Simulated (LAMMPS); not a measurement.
Impacts of C atoms on a fresh (001) slab of C (diamond structure) at 300 K, 65° from the normal (azimuth 22°), up to 40 at each energy; slab depth and time followed grow with the energy.

Model: classical MD, pair style tersoff/zbl, file SiC.tersoff.zbl, run in LAMMPS.

| energy (eV) | mean depth of stopped ions | reflected | sputter yield | vacant sites below 4 Å |
|---|---|---|---|---|
| 50 | -0.6 ± 0.2 Å | 25 of 40 | 0.17 ± 0.06 atoms/ion | 0 |
| 100 | 0.0 ± 0.2 Å | 29 of 38 | 0.26 ± 0.07 atoms/ion | 0 |
| 200 | 0.2 ± 0.3 Å | (withheld) | 1.1 ± 0.2 atoms/ion | 0 |
| 300 | 1.8 ± 0.5 Å | 5 of 23 | 2.0 ± 0.3 atoms/ion | 0 |
| 500 | 6.4 ± 0.7 Å | (withheld) | 2.5 ± 0.4 atoms/ion | 0.7 ± 0.2 |
| 750 | (withheld) | 2 of 12 | (withheld) | (withheld) |
| 1000 | (withheld) | 1 of 8 | 0.9 ± 0.4 atoms/ion | 3.9 ± 0.7 |

Problem. What belongs in the gaps?

Solution. 
- 1000, mean depth of stopped ions: 29 ± 5 Å
- 200, reflected: 17 of 28
- 750, vacant sites below 4 Å: 2.2 ± 0.3
- 500, reflected: 3 of 15
- 750, sputter yield: 1.2 ± 0.4 atoms/ion
- 750, mean depth of stopped ions: 12 ± 3 Å

Caution: no electronic stopping, which lengthens ranges.

Caution: depths under zero lie above the old surface, the extra atoms can include the ion, and sites are counted after a short relaxation.

Caution: the (001) face starts bulk-cut, without dimer rows.
